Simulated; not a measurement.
```
Au
1.0
    2.91333     0.00000     0.00000
   -1.45666     2.52302     0.00000
    0.00000     0.00000    34.21343
Au
14
Direct
  0.00000   0.00000   0.99972
  0.33333   0.66667   0.07131
  0.00000   0.00000   0.14286
  0.33333   0.66667   0.21440
  0.00000   0.00000   0.28600
  0.33333   0.66667   0.35732
  0.66667   0.33333   0.42839
  0.00000   0.00000   0.49972
  0.66667   0.33333   0.57131
  0.00000   0.00000   0.64286
  0.66667   0.33333   0.71440
  0.00000   0.00000   0.78600
  0.66667   0.33333   0.85732
  0.33333   0.66667   0.92839
```

All values below come from PBE (plane waves to 420 eV, PAW). Scalar-relativistic, without spin–orbit coupling. Its k-point mesh 27×27×3, Fermi–Dirac width 0.1 eV.

### Question
This stack holds a planar fault. Which, and at what energy?

### Answer
2 × I2 fault in 2H of Au (in a parent form that need not be the stable one), layers hhhhhcchhhhhcc; about -15 mJ/m² each.
